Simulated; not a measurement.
Base system: ZnSiP₂ in the chalcopyrite structure (space group I-42d, No. 122).

```
ZnSiP2
1.0
   -2.70926     2.70926     5.26983
    2.70926    -2.70926     5.26983
    2.70926     2.70926    -5.26983
Zn Si P
2 2 4
Direct
  0.00000   0.00000   0.00000
  0.75000   0.25000   0.50000
  0.50000   0.50000   0.00000
  0.25000   0.75000   0.50000
  0.87500   0.85768   0.48268
  0.14232   0.62500   0.01732
  0.37500   0.39232   0.51732
  0.60768   0.12500   0.98268
```

Cartesian axes are those of the cell as printed.

Computed with PBE/PAW, no spin-orbit coupling.

For the base:

| Property | Result |
|---|---|
| Width of the top valence band | 1.19 eV |
| Hole mass | 0.16 mₑ along c, 0.40 mₑ across (at Γ) |

Now apply this change: uniaxial strain ε_zz = +1.50 %, all other strain components held at zero, atoms relaxed at fixed cell.

Task: What happens to the width of the top valence band and hole mass?

Result: The width of the top valence band decreases by 0.08 eV, from 1.19 eV to 1.11 eV; the hole mass goes from 0.16 mₑ along c, 0.40 mₑ across (at Γ) to 0.15 mₑ along z, 0.43 mₑ across (at Γ).

The levels and masses belong to the bands next to the band gap. Effective masses come from finite differences of ±0.01 Å⁻¹. Stability against distortions was not tested.
